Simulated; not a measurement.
This concerns the energy of the reaction as written. Reaction: 2 cell B + 4 H2O (gas) → cell A. Negative: the products are lower in energy.

Cell A: a slab of TiO2 (rutile, P4₂/mnm) cut along (110), 72 atoms, rectangular cell of 5.93 × 6.57 Å (38.9 Å²), symmetry P2/m, 19.0 Å thick under 16 Å of vacuum, in-plane vectors held at the crystal's; planes from bottom to top: H | H3O2 | O2 | Ti4O4 | O2 × 2 | Ti4O4 | O2 × 2 | Ti4O4 | O2 × 2 | Ti4O4 | O2 × 2 | Ti4O4 | O2 | H3O2 | H; added, foreign or displaced atoms, above the top plane and below the bottom plane and within the planes: on each face one intact H2O bound through O to 1 Ti at 2.25 Å (O–H 0.96 and 0.98 Å), and one H2O split into an OH on Ti and an H on a bridging O (O–H 0.97 Å); spin state with PBE: run without spin, k-point mesh 4×4×1.
```xyz
72
Lattice="5.9273 0.0000 0.0000 0.0000 6.5670 0.0000 0.0000 0.0000 34.7703" Properties=species:S:1:pos:R:3 pbc="T T T"
Ti     0.0000     3.3282    10.9295
Ti     1.3964     0.0344    10.7495
O      0.0000    -0.0696    12.0352
O      1.4560     4.5230    10.6617
O      0.0000     0.0805     9.5099
O      1.5127     1.9620    10.8110
Ti     0.0000    -0.0096    14.2173
Ti     1.5201     3.2759    14.0967
O      0.0000     3.2666    15.3698
O      1.4805     1.2687    14.0518
O      0.0000     3.2966    12.7767
O      1.4785     5.2795    14.0929
Ti     0.0000     3.2835    17.3851
Ti     1.5428     0.0000    17.3851
O      0.0000    -0.0090    18.6742
O      1.4851     4.5619    17.3756
O      0.0000     0.0090    16.0960
O      1.4851     2.0051    17.3947
Ti     0.0000     0.0096    20.5530
Ti     1.5201     3.2911    20.6736
O      0.0000     3.2704    21.9936
O      1.4785     1.2875    20.6774
O      0.0000     3.3004    19.4005
O      1.4805     5.2983    20.7185
Ti     0.0000     3.2388    23.8408
Ti     1.3964    -0.0344    24.0208
O      0.0000    -0.0805    25.2604
O      1.5127     4.6050    23.9593
O      0.0000     0.0696    22.7350
O      1.4560     2.0440    24.1086
Ti     2.9637     3.2500    10.5667
Ti     4.5310     0.0344    10.7495
O      2.9637    -0.0633    12.0381
O      4.4713     4.5230    10.6617
O      2.9637    -0.0159     9.3863
O      4.4146     1.9620    10.8110
Ti     2.9637    -0.0149    13.9082
Ti     4.4072     3.2759    14.0967
O      2.9637     3.2638    15.3820
O      4.4468     1.2687    14.0518
O      2.9637     3.3028    12.8400
O      4.4489     5.2795    14.0929
Ti     2.9637     3.2835    17.3851
Ti     4.3846     0.0000    17.3851
O      2.9637    -0.0065    18.6541
O      4.4422     4.5619    17.3756
O      2.9637     0.0065    16.1162
O      4.4422     2.0051    17.3947
Ti     2.9637     0.0149    20.8620
Ti     4.4072     3.2911    20.6736
O      2.9637     3.2642    21.9303
O      4.4489     1.2875    20.6774
O      2.9637     3.3032    19.3883
O      4.4468     5.2983    20.7185
Ti     2.9637     3.3169    24.2036
Ti     4.5310    -0.0344    24.0208
O      2.9637     0.0159    25.3840
O      4.4146     4.6050    23.9593
O      2.9637     0.0633    22.7322
O      4.4713     2.0440    24.1086
O      0.0000     3.7868    26.0192
H      0.0000     4.7632    26.1396
H      0.0000     3.3178    26.8622
O      2.9637     3.3881    26.0520
H      2.9637     4.3007    26.3947
H      2.9637     0.7959    25.9664
O      0.0000     2.7802     8.7511
H      0.0000     1.8038     8.6307
H      0.0000     3.2492     7.9081
O      2.9637     3.1789     8.7183
H      2.9637     2.2663     8.3756
H      2.9637     5.7711     8.8038
```

Cell B: a slab of TiO2 (rutile, P4₂/mnm) cut along (110), 30 atoms, rectangular cell of 2.96 × 6.57 Å (19.5 Å²), symmetry Pmmm, 15.7 Å thick under 16 Å of vacuum, in-plane vectors held at the crystal's; planes from bottom to top: (O | Ti2O2 | O) × 5; all atoms within 0.5 Å of the crystal's sites, so no reconstruction; spin state with PBE: run without spin, k-point mesh 7×4×1.
```yaml
crystal:
  lattice:
    - [2.96367, 0.00000, 0.00000]
    - [0.00000, 6.56698, 0.00000]
    - [0.00000, 0.00000, 31.69560]
  atoms:
    - { symbol: Ti, position: [0.00000, 0.50000, 0.29770] }
    - { symbol: Ti, position: [0.50000, 0.00000, 0.28609] }
    - { symbol: O, position: [0.00000, 0.00000, 0.33331] }
    - { symbol: O, position: [0.50000, 0.68686, 0.28719] }
    - { symbol: O, position: [0.00000, 0.00000, 0.25230] }
    - { symbol: O, position: [0.50000, 0.31314, 0.28719] }
    - { symbol: Ti, position: [0.00000, 0.00000, 0.39228] }
    - { symbol: Ti, position: [0.50000, 0.50000, 0.39856] }
    - { symbol: O, position: [0.00000, 0.50000, 0.43623] }
    - { symbol: O, position: [0.50000, 0.19994, 0.39579] }
    - { symbol: O, position: [0.00000, 0.50000, 0.35509] }
    - { symbol: O, position: [0.50000, 0.80006, 0.39579] }
    - { symbol: Ti, position: [0.00000, 0.50000, 0.50000] }
    - { symbol: Ti, position: [0.50000, 0.00000, 0.50000] }
    - { symbol: O, position: [0.00000, 0.00000, 0.54047] }
    - { symbol: O, position: [0.50000, 0.69099, 0.50000] }
    - { symbol: O, position: [0.00000, 0.00000, 0.45953] }
    - { symbol: O, position: [0.50000, 0.30901, 0.50000] }
    - { symbol: Ti, position: [0.00000, 0.00000, 0.60772] }
    - { symbol: Ti, position: [0.50000, 0.50000, 0.60144] }
    - { symbol: O, position: [0.00000, 0.50000, 0.64491] }
    - { symbol: O, position: [0.50000, 0.19994, 0.60421] }
    - { symbol: O, position: [0.00000, 0.50000, 0.56377] }
    - { symbol: O, position: [0.50000, 0.80006, 0.60421] }
    - { symbol: Ti, position: [0.00000, 0.50000, 0.70230] }
    - { symbol: Ti, position: [0.50000, 0.00000, 0.71391] }
    - { symbol: O, position: [0.00000, 0.00000, 0.74770] }
    - { symbol: O, position: [0.50000, 0.68686, 0.71281] }
    - { symbol: O, position: [0.00000, 0.00000, 0.66669] }
    - { symbol: O, position: [0.50000, 0.31314, 0.71281] }
```

Reference: an isolated H2O molecule (singlet) in a box of 11 × 13 × 13 Å.

Plane-wave PAW calculations with the program, its PAW set soft_1, cutoff 420 eV, 500 eV for r2SCAN. The structures are at rest with PBE, within the held lattices; other levels are single points on them. HSE06 runs on coarser k-point meshes, mended by the PBE difference between the two meshes. Neutral cells; Fermi-Dirac smearing of at most 0.05 eV in the solids, energies taken to zero width. The lattices are those relaxed with PBE, so at other levels the solids can be strained, which adds to the spread. Larger cells are relaxed from a start prepared with the learned potential CHGNet, on a coarser mesh till forces fall under 0.03 eV/Å, which some starts already meet. A dispersion term (D3(BJ), or D4 for r2SCAN) was computed beside these levels and is taken off wherever the name lacks it. Nuclei at rest; no vibrational terms. Cells are local rest points, mostly with their start's symmetry. Values are for these cell sizes. The cells' k-point meshes differ in density, so the last digit is unsettled. Cell A has symmetry P2/m and got no random move, so less symmetric positions, which may lie lower, weren't tried.

### Question
Predict the value from HSE06.

### Answer
-2.62 eV, for 2 cell B + 4 H2O (gas) → cell A.

### Question
How does the value move with the functional?

### Answer
```csv
Functional,value (eV),less HSE06
PBE,-2.16,0.46
r2SCAN,-3.25,-0.63
```

The levels span 1.09 eV, from r2SCAN (-3.25) to PBE (-2.16).
